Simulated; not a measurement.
Subject: the strain energy of MgTe, cell A over cell B. The value is E(A) − E(B), in meV per atom.

A: MgTe (wurtzite, P6₃mc), 4 atoms in the cell, strained: lattice held at the given values, k-point mesh 7×7×4 on the run's own vectors.
```
CELL_PARAMETERS angstrom
      4.77381     0.00000     0.00000
     -2.38690     4.13424     0.00000
      0.00000     0.00000     7.28905
ATOMIC_POSITIONS crystal
  Mg 0.33333 0.66667 0.99065
  Mg 0.66667 0.33333 0.49065
  Te 0.33333 0.66667 0.37935
  Te 0.66667 0.33333 0.87935
```

B: MgTe (wurtzite, P6₃mc), 4 atoms in the cell, strained: lattice held at the given values, k-point mesh 8×8×4 on the run's own vectors.
```
MgTe
1.0
    4.59020     0.00000     0.00000
   -2.29510     3.97523     0.00000
    0.00000     0.00000     7.43781
Mg Te
2 2
Direct
  0.33333   0.66667   0.99647
  0.66667   0.33333   0.49647
  0.33333   0.66667   0.37353
  0.66667   0.33333   0.87353
```

All numbers come from an electronic-structure code, plane waves with PAW, its PAW set soft_1, cutoff 420 eV. The structures are at rest with PBE, within the held lattices; other levels are single points on them. HSE06 runs on coarser k-point meshes, mended by the PBE difference between the two meshes. Neutral cells; Fermi-Dirac smearing of at most 0.05 eV in the solids, energies taken to zero width. The lattices are those relaxed with PBE or held as stated, so at other levels the solids can be strained, which adds to the spread. A dispersion term (D3(BJ), or D4 for r2SCAN) was computed beside these levels and is taken off wherever the name lacks it. No zero-point or thermal terms. The runs are scalar-relativistic, without spin-orbit coupling.

Task: Estimate the value that PBE returns for this input.

Result: 15 meV/atom for A less B, so MgTe (wurtzite, P6₃mc) (B) lies lower.

Task: List the value at the remaining levels and say how far they part.

Result: 
```
Level  value (meV/atom)  less PBE
-----  ----------------  --------
HSE06                25        10
```

The levels span 10 meV/atom, from PBE (15) to HSE06 (25).
